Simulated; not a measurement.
# KF: pressure series

Start from KF in the rock salt structure (space group Fm-3m, No. 225; a = 5.421 Å).

Cell and atoms are relaxed at each pressure.

The values are results of PBE (PAW, no spin-orbit coupling), not measurements.

```json
[
 {"case": "base", "band gap": "5.96 eV", "electron mass": "0.55 mₑ (at Γ)", "density": "2.42 g/cm³"},
 {"case": "pressure −2 GPa", "band gap": "5.56 eV", "electron mass": "0.56 mₑ (at Γ)", "density": "2.23 g/cm³"},
 {"case": "pressure −1 GPa", "band gap": "5.78 eV", "electron mass": "0.56 mₑ (at Γ)", "density": "2.33 g/cm³"},
 {"case": "pressure 0.3 GPa", "band gap": "6.01 eV", "electron mass": "0.55 mₑ (at Γ)", "density": "2.45 g/cm³"},
 {"case": "pressure 0.7 GPa", "band gap": "6.08 eV", "electron mass": "0.55 mₑ (at Γ)", "density": "2.48 g/cm³"},
 {"case": "pressure 1.5 GPa", "band gap": "6.20 eV", "electron mass": "0.54 mₑ (at Γ)", "density": "2.54 g/cm³"},
 {"case": "pressure 3 GPa", "band gap": "6.40 eV", "electron mass": "0.54 mₑ (at Γ)", "density": "2.64 g/cm³"},
 {"case": "pressure 5 GPa", "band gap": "6.65 eV", "electron mass": "0.53 mₑ (at Γ)", "density": "2.75 g/cm³"},
 {"case": "pressure 7.5 GPa", "band gap": "6.91 eV", "electron mass": "0.53 mₑ (at Γ)", "density": "2.87 g/cm³"},
 {"case": "pressure 10 GPa", "band gap": "7.14 eV", "electron mass": "0.53 mₑ (at Γ)", "density": "2.98 g/cm³"}
]
```

Load acts through the strain it causes; cell and atoms are relaxed under it. Masses are band curvatures over ±0.01 Å⁻¹ around the edge. No phonon test of stability was made. No other phases were tried under pressure.
